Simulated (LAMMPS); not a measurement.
Melts of Fe (bcc) cooled to 300 K at several rates.

Model: classical MD, pair style meam, file AlSiMgCuFe.meam (LAMMPS).

```json
[
 {"cooling rate (K/s)": "3e+12", "energy above the crystal": "0.032 eV/atom", "state": "crystallised, mostly close-packed (not bcc)", "density": "7.85 g/cm³ (one sample)", "coordination number": "12.1 (counted to 3.10 Å)", "rough cost": "70 core-minutes"},
 {"cooling rate (K/s)": "1e+13", "energy above the crystal": "0.030 eV/atom", "state": "crystallised", "density": "7.84 g/cm³ (one sample)", "coordination number": "13.3 (counted to 3.34 Å)", "rough cost": "24 core-minutes"},
 {"cooling rate (K/s)": "1e+14", "energy above the crystal": "0.095 eV/atom", "state": "glass", "density": "7.70 g/cm³ (one sample)", "coordination number": "13.3 (counted to 3.38 Å)", "rough cost": "6 core-minutes"}
]
```

Energies are those of the relaxed samples (432 atoms) above the relaxed bcc crystal. Costs are rough and include melting and analysis.

Caution (rows 3e+12; 1e+13): the cell keeps the atom count and shape of the starting crystal, which eases freezing into bcc and can strain or leave defects in any other crystal.
